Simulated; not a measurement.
Here is the system:

```
CdSe
1.0
    0.05298     3.09821     3.09821
    3.09821     0.05298     3.09821
    3.15119     3.15119     0.00000
Cd Se
1 1
Direct
  0.00334   0.00334   0.99666
  0.24666   0.24666   0.25334
```

No spin polarisation.

Method: plane-wave PAW DFT at the PBE level (unnamed code 420 eV), spin-orbit coupling left out. k-mesh 9×9×9 (Γ-centred); smearing 0.05 eV (Fermi–Dirac).

Question: Predict the space group.

Answer: Imm2 (No. 44).

Question: What gap character does the calculation give?

Answer: Direct at Γ.

Question: What electron mass does the calculation give?

Answer: 0.049 mₑ along k, 0.054 mₑ across (at Γ).

Question: What is the computed band gap?

Answer: 0.42 eV.

The cells carry an imposed strain or load. Effective masses come from finite differences of ±0.01 Å⁻¹. Along k means along the line from Γ to the band edge. Stability against distortions was not tested. The cell was made from CdSe in the zinc blende structure (space group F-43m, No. 216) by this change: tensor shear ε_xy = +1.71 %.
